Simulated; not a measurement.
The starting structures come from a database of crystals and need not be the phases stable at ambient conditions.

By PBEsol, the system below comes out a metal.

Number of open channels of spin up (imposed ferromagnetic order) at the Fermi level over the two-dimensional zone of Ni (P6_3/mmc, hcp (Mg type), 2 atoms a cell, 10.6 Å³ an atom, -3 GPa at this level), current along the normal of (001), in fractions of the in-plane reciprocal vectors; no spin-orbit coupling.

Level of theory: PBEsol (plane waves, PAW).

```
|0000000000000000000000000000000000000000|
|0009990000000000009990000000000000000000|
|0005555555555555555555000000000000000000|
|0005555555555555555555500000000000000000|
|0005555555555555555555555000000000000000|
|0005555555555555555555555550000000000000|
|0005555555555555555555555555000000000000|
|0005555555555555555555555555550000000000|
|0005555555555555555555555555555500000000|
|0005555555555555555555555555555550000000|
|0005555555555555555555555555555555590000|
|0005555555555555550000555555555555555000|
|0000955555555555555500555555555555555900|
|0000000555555555555555555555555555555000|
|0000000055555555555555555555555555555000|
|0000000000555555555555555555555555555000|
|0000000000005555555555555555555555555000|
|0000000000000555555555555555555555555000|
|0000000000000005555555555555555555555000|
|0000000000000000055555555555555555555000|
|0000000000000000005555555555555555555900|
|0000000000000000000995555555555555555900|
|0000000000000000000000000000000000000000|
|0000000000000000000000000000000000000000|
```
Scale: ten equal steps from 0 (start of '0') to 2 (end of '9'), in the order '0123456789'; x runs from -0.500 to 0.479, y from -0.500 (bottom) to 0.479 (top).

Q: The cell's area is 5.19 Å². Estimate the mean number of channels and the conductance per area of one spin.

A: Mean 0.58 channels, 44 % of the zone closed; G/A = 3.874 × 10⁻⁵ S × 0.58 / 5.19 Å² = 0.43 × 10¹⁵ S/m².
